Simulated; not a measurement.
Structures of equal composition on the (111) surface of fcc Pt: a pseudomorphic layer of Os in the host's stacking; a pseudomorphic layer of Os in the other hollow. The slabs share one bottom face, and each structure is named by its start. These are constructed structures in small cells; real faces may alloy, dewet or reconstruct in larger ones, and not all known structures of the face are among them. Slabs of six Pt planes with the Os layer on top, Fermi-Dirac smearing of 0.1 eV. Bottom of the slabs: a bare face, its two planes held. Relaxed from the named starts with such symmetry as they have, on meshes of like density; energies extrapolated to zero smearing; no spin-orbit coupling, no U. Spin-polarised runs, if any, are marked in brackets, and their order is one that fits the cell; the others ran without spin.

Level of theory: PBE (plane waves to 420 eV, PAW).

Task: Order them by energy per 1x1 cell (lowest first) at the level PBE.

Result: a pseudomorphic layer of Os in the host's stacking (0.000 eV), a pseudomorphic layer of Os in the other hollow (0.116 eV)
